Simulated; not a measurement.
Cubic perovskite KZnF3 was calculated with r²SCAN (plane waves, PAW).

Run with plane-wave cutoff 600 eV, 6×6×6 k mesh, scalar-relativistic PAW data made under PBE.

The cell has the measured lattice: a = 4.0550 Å, b = 4.0550 Å, c = 4.0550 Å, α = 90.00°, β = 90.00°, γ = 90.00°.

**Question.** Estimate the elastic constant C12, elastic constant C11 and elastic constant C44 that the calculation returns.

**Answer.** 
- elastic constant C12: 53.2 GPa
- elastic constant C11: 140 GPa
- elastic constant C44: 36.7 GPa

Measured, for comparison: elastic constant C12 52.7 ± 0.5 GPa, elastic constant C11 134 ± 1 GPa, elastic constant C44 38.1 GPa (temperature not stated, not corrected to a static lattice; as tabulated in Vaitheeswaran et al. (2016), arXiv:1609.00541). Computed (rounded) less measured: elastic constant C12 +0.9 % (inside the measured uncertainty), elastic constant C11 +4 %, elastic constant C44 -4 %. The calculation is static but holds the measured lattice, so a smaller static cell is not what makes C11 come out stiffer here.

Note: the cell isn't this level's own, so it is under some stress, which shifts stiffness and frequencies.

Elastic constants are with the ions relaxed.

Computing time: around 2.0 core-minutes (rough).
